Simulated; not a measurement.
We consider 1T (CdI2-type) MgBr2, described by r²SCAN+rVV10 (plane waves, PAW).

Settings: plane-wave cutoff 500 eV, 12×12×6 k mesh (along the axes of the cell as run), gaussian smearing 0.02 eV, scalar-relativistic PAW data made under PBE.

Computed at the level's own relaxed cell.

Problem. What does this level give for the volume per atom, lattice parameter a and c axis length?

Solution. 
* **volume per atom**: 26.48 Å³/atom
* **lattice parameter a**: 3.828 Å
* **c axis length**: 6.261 Å

The computed numbers hold no vibrational or temperature effects.

Computing time: about 110 core-seconds (a rough figure).

The program is a quantum-chemistry and plane-wave code.
